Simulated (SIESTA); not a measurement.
Short convergence ladders for a (001) slab of PbI2 (cut from a parent of space group no. 164; 6 atoms in the cell)

```
CELL_PARAMETERS angstrom
      4.58280     0.00000     0.00000
     -2.29140     3.96882     0.00000
      0.00000     0.00000    24.77492
ATOMIC_POSITIONS crystal
  Pb 0.00000 0.00000 0.35843
  I  0.33333 0.66667 0.43431
  I  0.66667 0.33333 0.28254
  Pb 0.00000 0.00000 0.64157
  I  0.33333 0.66667 0.71746
  I  0.66667 0.33333 0.56569
```

Base method: GGA PBE, numerical atomic orbitals DZP, PseudoDojo PBE standard norm-conserving potentials (rewritten from UPF to PSML) in SIESTA.

Base settings: XC.functional = GGA; XC.authors = PBE; potentials = PseudoDojo PBE standard; PAO.BasisSize = DZP; PAO.EnergyShift = 0.01 Ry; MeshCutoff = 300 Ry; kgrid.MonkhorstPack = 6 6 1; OccupationFunction = FD; ElectronicTemperature = 0.01 eV; MaxSCFIterations = 150.

**The vacuum**

The mesh stays at the base's, so the ladder's end is converged at best in this setting alone.

Only quantities that move along the ladder and can be compared are tabulated; forces are left out, as grid noise moves with the cell.

```tsv
vacuum between outermost atoms (Å)	free energy less the last step's (meV/atom)	gap on the mesh (eV)
3.0	-46.04	2.237
4.0	-19.79	2.498
5.0	-0.25	2.571
6.0	0.01	2.577
7.0	0.01	2.577
8.0	0.01	2.577
10.0	0.05	2.577
12.0	0.00	2.577
14.0	0.02	2.577
17.0	0.02	2.577
20.0	0.00	2.577
25.0	0.01	2.577
30.0	0.00	2.577
```

Smallest vacuum between outermost atoms (Å) that holds the free energy within 2 meV/atom of the last step, with all finer ones: 5.0; the step before is off by 20 meV/atom.

Smallest vacuum between outermost atoms (Å) that holds the gap on the mesh within 0.02 eV of the last step, with all finer ones: 5.0; the step before is off by 0.079 eV.

**The cutoff of the real-space grid**

The mesh stays at the base's, so the ladder's end is converged at best in this setting alone.

Only quantities that move along the ladder and can be compared are tabulated.

```tsv
MeshCutoff	free energy less the last step's (meV/atom)
150 Ry (158 Ry used)	-4.10
180 Ry (180 Ry used)	-1.74
210 Ry (210 Ry used)	-1.55
255 Ry (259 Ry used)	-0.84
300 Ry (328 Ry used)	-0.28
360 Ry (373 Ry used)	-0.25
450 Ry (461 Ry used)	-0.09
600 Ry (632 Ry used)	0.00
```

Coarsest MeshCutoff that holds the free energy within 2 meV/atom of the last step, with all finer ones: 180 Ry (180 Ry used); the step before is off by 4.1 meV/atom.

**The depth of the relaxed slab**

On a (001) slab of PbI2 (cut from a parent of space group no. 164; 3 atoms in the cell), and deeper slabs.

In this ladder: MD.TypeOfRun = CG; MD.Steps = 40; MD.MaxForceTol = 0.02 eV/Ang.

Surface energy = (E_slab − N e_bulk)/2A, with e_bulk from the bulk crystal on its finest mesh (1168 k-points); errors per atom of slab and bulk, whose meshes differ, grow with N.

The mesh stays at the base's, so the ladder's end is converged at best in this setting alone.

Only quantities that move along the ladder and can be compared are tabulated; forces are left out, as grid noise moves with the cell.

| atoms | surface energy (J/m²) | gap on the mesh (eV) | relaxation steps |
|---|---|---|---|
| 3 | 0.115 | 2.747 | 3 |
| 9 | 0.101 | 2.338 | 14 |
| 12 | 0.093 | 2.280 | 22 |

Smallest size that holds the gap on the mesh within 0.1 eV: not settled: the last two steps still differ by 0.058 eV, over half the tolerance, so the ladder does not show it.

Smallest size that holds the surface energy within 0.02 J/m²: not settled: it keeps falling at a near-steady rate with each added layer, as it does when the energy per atom inside the relaxed slab differs from e_bulk.

On the base run: the starting cell has typed, rounded lattice constants, without a prior relaxation at this level. The slab is cut from that crystal, and its faces are unrelaxed. Its lattice was rescaled by up to half a per cent. Spin-orbit coupling is off. Spin polarisation is off, though cut faces can carry moments; a gap of a slab can lie between surface states. Values carry the incompleteness of an atom-centred basis: layers close to each other borrow each other's orbitals, which adds to the energy gain at small vacuum and to the surface energy, while plain PBE lacks the dispersion that binds such layers.

Left out of this page: 1 run of the series outside the window shown, repeating another row's setting, or not comparable.
